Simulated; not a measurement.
The parent structure is Mg2Ge in the anti-fluorite structure (space group Fm-3m, No. 225; a = 6.364 Å).

The other end (x = 1) is Si2Ge in the anti-fluorite structure (space group Fm-3m, No. 225; a hypothetical phase, not in the database extracts checked): 18.37 Å³/atom, gap zero; this end may not be an ambient phase.

The values are results of PBEsol, PAW, 420 eV (spin-orbit coupling left out), not measurements.

Before the change:

| Item | Result |
|---|---|
| Shortest interatomic distance | 2.756 Å |

The change: a fraction x = 0.5 of the Mg sites is given to Si, ordered in a cell of 12 atoms (starting symmetry R-3m) and fully relaxed.

Tabulated Pauling electronegativity and covalent radius: Mg 1.31, 1.41 Å; Si 1.90, 1.11 Å.

Starting cell:

```xyz
12
Lattice="-3.1035 0.0000 -3.1035 -3.1035 3.1035 0.0000 6.2069 9.3104 -9.3104" Properties=species:S:1:pos:R:3 pbc="T T T"
Ge     0.0000     0.0000     0.0000
Ge     0.0000     3.1035    -3.1035
Ge     0.0000     6.2069    -6.2069
Ge     0.0000     9.3104    -9.3104
Mg    -1.5517     1.5517    -1.5517
Mg    -1.5517     4.6552    -4.6552
Si    -1.5517     7.7587    -7.7587
Si     4.6552     7.7587    -7.7587
Mg    -4.6552     4.6552    -4.6552
Mg     1.5517     4.6552    -4.6552
Si     1.5517     7.7587    -7.7587
Si     1.5517    10.8621   -10.8621
```

Question: What does the calculation give for the mixing energy, shortest interatomic distance and deviation of the volume from the linear after the change?

Answer: The mixing energy comes out as -0.04 eV/atom (to 0.01 eV only: unlike meshes or grids) (against an end that may be hypothetical); the shortest interatomic distance shrinks by 0.322 Å (2.756 Å → 2.434 Å); the deviation of the volume from the linear (Vegard-type) interpolation is -3.9 %.

Each cell is one ordered arrangement of few atoms, which overstates ordering effects compared with a random alloy. Stability against distortions was not tested. All final runs are without spin polarisation. Under x(Si) = 0.5, 12 atoms, R-3m the cell changed shape so far that it is another structure. A zero or small gap of Mg2Ge can be the functional's error rather than a property of the material.
